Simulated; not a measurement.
Starting geometry of a relaxation of a model of amorphous gallium oxide (Ga28O42), as a machine-learned potential (CHGNet) left it. It is a model cell: composition and starting density were chosen by hand, and all elements were melted together.

```
Ga2O3
1.0
    9.85124     0.00000     0.00000
    0.00000     9.85124     0.00000
    0.00000     0.00000     9.85124
Ga O
28 42
Direct
  0.30290   0.43213   0.69270
  0.90729   0.93230   0.43694
  0.61702   0.40869   0.53987
  0.95302   0.25868   0.94603
  0.47974   0.92096   0.70562
  0.79105   0.22879   0.33537
  0.84728   0.15793   0.64805
  0.24315   0.88658   0.46851
  0.35333   0.89220   0.13642
  0.11155   0.71575   0.24740
  0.89127   0.59911   0.47701
  0.38287   0.18475   0.55801
  0.47956   0.20165   0.90178
  0.82606   0.72653   0.03419
  0.46639   0.33195   0.25066
  0.68597   0.41378   0.03846
  0.71681   0.03894   0.92569
  0.11216   0.20868   0.44804
  0.55444   0.58281   0.76909
  0.87391   0.48183   0.77082
  0.23851   0.75088   0.81731
  0.36360   0.57528   0.04695
  0.23605   0.19296   0.12022
  0.64630   0.93630   0.22306
  0.04728   0.94097   0.99854
  0.62316   0.61551   0.27698
  0.78203   0.80725   0.71649
  0.09278   0.41810   0.22512
  0.71728   0.52923   0.42322
  0.99000   0.79502   0.11211
  0.24066   0.29504   0.28401
  0.97536   0.54483   0.63039
  0.09541   0.86205   0.84010
  0.48419   0.01479   0.17608
  0.20219   0.01167   0.09112
  0.61370   0.78924   0.32590
  0.66610   0.31382   0.21168
  0.83341   0.78590   0.53635
  0.34999   0.76259   0.99066
  0.06643   0.83835   0.40355
  0.51490   0.01460   0.87219
  0.40155   0.26644   0.06714
  0.69479   0.46745   0.70919
  0.50176   0.04104   0.57234
  0.91187   0.07972   0.98917
  0.97769   0.08268   0.53259
  0.97690   0.28349   0.32897
  0.74369   0.25268   0.51920
  0.31209   0.82994   0.64774
  0.19210   0.56606   0.13931
  0.59307   0.76751   0.73442
  0.66324   0.22924   0.94015
  0.21559   0.31324   0.57233
  0.24984   0.07345   0.45888
  0.93730   0.27863   0.75883
  0.84251   0.68734   0.84909
  0.09592   0.30472   0.05744
  0.45666   0.51977   0.61837
  0.28816   0.80079   0.29269
  0.86094   0.42681   0.95944
  0.00931   0.56972   0.32437
  0.72111   0.88937   0.04884
  0.26169   0.56200   0.82716
  0.52673   0.51157   0.94510
  0.48453   0.30526   0.43815
  0.39532   0.26647   0.74909
  0.46464   0.52275   0.21464
  0.78207   0.00035   0.74470
  0.79102   0.03158   0.31659
  0.73493   0.58997   0.12606
```

Method: PBE, scalar-relativistic without spin-orbit coupling (plane waves to 420 eV, PAW). Sampling: the zone centre alone; Fermi-Dirac width 0.02 eV; no spin polarisation. The cell may change its volume and shape.

Cut-offs for bonds: Ga-Ga 2.68 Å, Ga-O 2.30 Å, O-O 1.58 Å. Two cations that share two anions don't count as bonded, nor two that share one unless they lie closer than Ga-Ga 2.61 Å.

Question: What does the relaxation do?

Answer: The energy falls by 14 meV/atom in 14 steps, and the largest force component goes from 0.30 to 0.015 eV/Å. Self-consistency was reached. The volume changes by -4.0 %, to 917.7 Å³ (the energy change holds a step of up to some meV/atom where a fresh plane-wave basis is taken at the new cell). Stress components of up to 0.0 GPa stay. Mean coordination at one set of cut-offs (metal atoms count anions alone where O, N, F or Cl are present): Ga 4.32 to 4.36, O 2.88 to 2.90.

Question: Which 12 atoms move most, and how (Å, apart from the cell's own change and a common shift)?

Answer: 
| atom | dx | dy | dz |
|---|---|---|---|
| O44 | -0.52 | -0.37 | -0.30 |
| Ga18 | -0.25 | 0.05 | 0.24 |
| O54 | -0.23 | 0.16 | -0.21 |
| O53 | -0.05 | 0.25 | -0.22 |
| O31 | 0.26 | 0.11 | -0.13 |
| Ga8 | 0.27 | 0.15 | 0.01 |
| Ga12 | -0.10 | 0.03 | -0.25 |
| O42 | -0.05 | 0.11 | -0.22 |
| O66 | 0.00 | -0.06 | -0.22 |
| O40 | 0.18 | 0.00 | 0.11 |
| O33 | -0.19 | -0.05 | -0.04 |
| O46 | 0.01 | -0.03 | 0.20 |
